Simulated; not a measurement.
# What Pt vacancy, symmetric start does to PtS2

Start from a 30-atom supercell of PtS2 in the CdI2 type structure (space group P-3m1, No. 164; a = 3.5593 Å, c = 4.3847 Å; layered) at its relaxed geometry. At this level of theory the layers relax much too close together and the host comes out as a metal; real PtS2 has a clearly longer c axis and is a semiconductor. The values below are for the vacancy in this collapsed, metallic host.

It is then changed as follows: one Pt atom is removed, atoms relaxed at fixed cell.

Method: PBEsol-D3(BJ)/PAW, without spin-orbit coupling. Settings: 5×5×4 k-points, 0.05 eV Fermi–Dirac smearing.

The pressure goes from zero to -1.4 GPa and the energy gained by relaxation is 0.58 eV. The largest displacement of a host atom from its site in the perfect cell comes out as 0.36 Å.

In so small a cell the defect repeats every few ångströms: this is an ordered compound, not a dilute defect. The defect started on the symmetric site and kept its symmetry, so it may sit on a saddle. All final runs are without spin polarisation. The defect cell is not spin-polarised.
